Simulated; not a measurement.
CdTe under load (space group F-43m), r2SCAN with spin-orbit coupling, rigid bands run with an electronic-structure code. Condition of this run: hydrostatic pressure 5 GPa (the target of the relaxation), with the zinc-blende structure kept, though real CdTe turns to rock salt below this pressure. Band gap 1.22 eV, N_c = 8.31e17 cm⁻³ and N_v = 1.67e19 cm⁻³ at 300 K, conductivity masses of 0.109 mₑ (electrons) and 0.481 mₑ (holes). Take k_BT = 0.02585 eV.

Task: Find the intrinsic carrier density and the intrinsic Fermi level.

Result: n_i = √(N_c N_v) exp(−E_g/2k_BT) = 3.73e18 × exp(−23.60) = 2.1e8 cm⁻³. The level lies (k_BT/2) ln(N_v/N_c) = 39 meV from mid-gap (positive towards the conduction band). Each 0.1 eV added to the gap lowers n_i by a factor of 6.9.

Task: A film of it is 8 nm thick. Estimate the confinement energies in an infinite well.

Result: ħ²π²/(2m t²) = 0.376 eV·nm²/(m/mₑ × t²) gives 53.9 meV for electrons and 12.2 meV for holes, so the gap would widen to about 1.29 eV. Finite barriers and nonparabolic bands lower this, and with several valleys or bands the heaviest mass along the normal sets the lowest level, not this average.

Task: What thermal injection velocity √(2k_BT/πm) limits a ballistic channel?

Result: 1.63e7 cm/s for electrons and 7.76e6 cm/s for holes, a ratio of √(m_h/m_e) = 2.10, for dilute carriers.

Rigid bands with the computed gap; masses take one relaxation time for all states.
